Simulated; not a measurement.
Monolayer 1T PtS2 under +6 % biaxial strain

The numbers are results of HSE06, at the PBE geometry (plane waves to 420 eV, PAW), not measurements.

Slab: 3 atoms; k 6x6x1, smearing 0.025 eV, dipole-corrected; single point; on the structure that PBE left under its start's symmetry; no spin, no spin-orbit, no U.

- gap of the slab on its k-mesh = 2.18 eV
- highest filled level below the top vacuum level = 6.80 eV
- cost = roughly 50 core-seconds
